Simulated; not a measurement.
Input and output of a relaxation of cell and atoms for CaAg2Ge2 (I4/mmm, 5 atoms in the cell).

Computed with LDA (PW92), default PAW files made with PBE (plane waves).

The change in words: atoms on their sites; basis.ecutwfc: 420 eV → 355 eV; relax: default → cell and atoms. Reference geometry:
```yaml
crystal:
  lattice:
    - [-2.14959, 2.14959, 5.42914]
    - [2.14959, -2.14959, 5.42914]
    - [2.14959, 2.14959, -5.42914]
  atoms:
    - { symbol: Ca, position: [0.00460, 0.00460, 0.00000] }
    - { symbol: Ag, position: [0.25000, 0.75000, 0.50000] }
    - { symbol: Ag, position: [0.75000, 0.25000, 0.50000] }
    - { symbol: Ge, position: [0.39031, 0.39031, 0.00000] }
    - { symbol: Ge, position: [0.60969, 0.60969, 0.00000] }
```

Reference input (self-consistent single point, DFT, LDA (PW92), plane waves, default PAW files made with PBE): basis.ecutwfc = 420 eV; kpoints.mp_grid.grid = 5 5 5; hamiltonian.xc = lda; hamiltonian.pseudopotentials = {kind: paw} (the program's default PAW files); scf.occupations.method = gaussian; scf.occupations.width = 0.1 eV. This run's input differs from it in these lines:

Input:
```diff
@@ -7,3 +7,3 @@
   atoms:
-    - { symbol: Ca, position: [0.004605, 0.004605, 0.000000] }
+    - { symbol: Ca, position: [0.000000, 0.000000, 0.000000] }
     - { symbol: Ag, position: [0.250000, 0.750000, 0.500000] }
@@ -13,3 +13,3 @@
 basis:
-  ecutwfc: 420.0
+  ecutwfc: 355.0
 kpoints:
@@ -21,2 +21,4 @@
   occupations: { method: gaussian, width: 0.1 }
+relax:
+  cell: {}
 output:
```

Output, abridged:

```
   [... SCF lines of the steps left out ...]
relax step   1: F+E_penalty+E_count = -25122.08324614 eV  Δ(F+E_penalty+E_count) = +0.000e0 eV  max|allowed force component| = 2.838e-1 eV/Å  Δτ_max = 0.0000 Å  P = -4.021 GPa  Ω = 100.346 Å³  (7 SCF iters, dr2 threshold 1.00e-7 eV, accepted)
relax step   2: F+E_penalty+E_count = -25122.16191365 eV  Δ(F+E_penalty+E_count) = -7.867e-2 eV  max|allowed force component| = 1.114e-1 eV/Å  Δτ_max = 0.0114 Å  P = +1.386 GPa  Ω = 94.158 Å³  energy of the carried Pulay correction = +2.098e-2 eV  [...]
   [... lines left out ...]
relax step   8: F+E_penalty+E_count = -25122.15662328 eV  Δ(F+E_penalty+E_count) = -1.212e-3 eV  max|allowed force component| = 2.636e-4 eV/Å  Δτ_max = 0.0001 Å  P = +0.001 GPa  Ω = 95.422 Å³  energy of the carried Pulay correction = +9.612e-4 eV  [...]
relax step   9: F+E_penalty+E_count = -25122.15572964 eV  Δ(F+E_penalty+E_count) = +8.936e-4 eV  max|allowed force component| = 2.541e-4 eV/Å  Δτ_max = 0.0000 Å  P = -0.013 GPa  Ω = 95.422 Å³  stress off target by 1.44e-2 GPa  SCF on the basis [...]
basis re-selected at this cell: Δ(F+E_penalty+E_count) = +8.936e-4 eV, ΔP = -0.014 GPa vs the last step
the relaxation is at rest under the 16 symmetry operations that the run kept from its start: a minimum is not shown …
Free energy (F): -25122.155730 eV
Internal energy: -25122.141467 eV  (E = F + TS)
E sigma→0 (E₀):  -25122.148598 eV
Entropy (-TS):   -0.014263 eV (-2.853 meV/atom)
Fermi energy:    12.614030 eV
--- Forces (eV/Å), atoms counted from 1 ---
  atom   1  Ca     0.00000000     0.00000000    -0.00000000
   [... lines left out ...]
  cell:  # Å, volume = 95.4225 Å³
   [... lines left out ...]
    - { symbol: Ag, position: [0.24999999999999994, 0.7500000000000001, 0.5000000000000001] }
    - { symbol: Ag, position: [0.7500000000000001, 0.24999999999999994, 0.5000000000000001] }
    - { symbol: Ge, position: [0.38813820269097205, 0.38813820269097205, 5.994485935986734e-34] }
    - { symbol: Ge, position: [0.611861797309028, 0.611861797309028, 6.638452197209036e-34] }
```

The run converged. 

Summary of the result:
- Free energy E − TS (on the zero of these files) = -25122.1557 eV
- Fermi level (on the code's own zero) = 12.61 eV
- Pressure = -0.01 GPa
- Final cell = a = 6.0898 Å, b = 6.0898 Å, c = 6.0898 Å, α = 139.22°, β = 139.22°, γ = 59.04°
- Final volume per atom = 19.08 Å³
- Relaxation steps = 9

The starting cell comes from a database of computed structures (which also holds hypothetical and non-ambient phases and stackings), without a prior relaxation at this level. Its lattice was rescaled by up to half a per cent. The relaxation keeps the symmetry of its start, so its end need not be a minimum. The program's pressure includes its estimate of the finite-basis (Pulay) stress. Without the estimate this run gives -0.56 GPa. The cutoff lies below the one recommended for these files.

Cost on one core of a shared machine: roughly 40 s.
